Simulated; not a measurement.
The reference is a 14-atom supercell of LaB₆ (space group Pm-3m, No. 221) at its relaxed geometry.

```yaml
crystal:
  lattice:
    - [4.15253, -4.15253, 0.00000]
    - [0.00000, 4.15253, -4.15253]
    - [0.00000, 4.15253, 4.15253]
  atoms:
    - { symbol: La, position: [0.00000, 0.00000, 0.00000] }
    - { symbol: La, position: [0.00000, 0.50000, 0.50000] }
    - { symbol: B, position: [0.20000, 0.10000, 0.60000] }
    - { symbol: B, position: [0.20000, 0.60000, 0.10000] }
    - { symbol: B, position: [0.80000, 0.40000, 0.90000] }
    - { symbol: B, position: [0.80000, 0.90000, 0.40000] }
    - { symbol: B, position: [0.50000, 0.40000, 0.60000] }
    - { symbol: B, position: [0.50000, 0.90000, 0.10000] }
    - { symbol: B, position: [0.50000, 0.10000, 0.90000] }
    - { symbol: B, position: [0.50000, 0.60000, 0.40000] }
    - { symbol: B, position: [0.50000, 0.10000, 0.60000] }
    - { symbol: B, position: [0.50000, 0.60000, 0.10000] }
    - { symbol: B, position: [0.50000, 0.40000, 0.90000] }
    - { symbol: B, position: [0.50000, 0.90000, 0.40000] }
```

Level of theory: r2SCAN (plane waves to 500 eV, PAW, spin-orbit coupling left out).

Base values:

| Item | Result |
|---|---|
| Pressure | 0.0 GPa |
| Mean distance from the defect site to its nearest host atoms | 3.14 bohr |

Perturbation: a neutral Be on a B site (arrangement A), atoms relaxed at fixed cell, starting from a slightly rattled geometry.

Q: Estimate the effect on the largest displacement of a host atom from its site in the perfect cell, pressure and mean distance from the defect site to its nearest host atoms.

A: The largest displacement of a host atom from its site in the perfect cell amounts to 0.08 Å; the pressure goes from zero to 6.2 GPa; the mean distance from the defect site to its nearest host atoms increases by 0.08 bohr to 3.22 bohr.

In so small a cell the defect repeats every few ångströms: this is an ordered compound, not a dilute defect. All final runs are without spin polarisation. An odd electron count without spin: La2BeB11 and LaB6. The defect cell is not spin-polarised.

The program is a first-principles code.
